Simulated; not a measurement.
A computed series for CdF2: pressure series

The reference is CdF2 in the fluorite structure (space group Fm-3m, No. 225; a = 5.481 Å).

Cell and atoms are relaxed at each pressure.

Method: PBE (PAW; 420 eV plane waves; no SOC).

```tsv
case	smallest direct gap	volume per atom
base	3.47 eV	13.73 Å³
pressure −2 GPa	3.42 eV	14.04 Å³
pressure −1 GPa	3.45 eV	13.88 Å³
pressure 0.9 GPa	3.50 eV	13.60 Å³
pressure 2.1 GPa	3.52 eV	13.44 Å³
pressure 4.5 GPa	3.58 eV	13.14 Å³
pressure 9 GPa	3.66 eV	12.68 Å³
pressure 15 GPa	3.75 eV	12.17 Å³
pressure 30 GPa	3.91 eV	11.25 Å³
```

Load acts through the strain it causes; cell and atoms are relaxed under it. No phonon test of stability was made. Competing high-pressure phases were not computed.
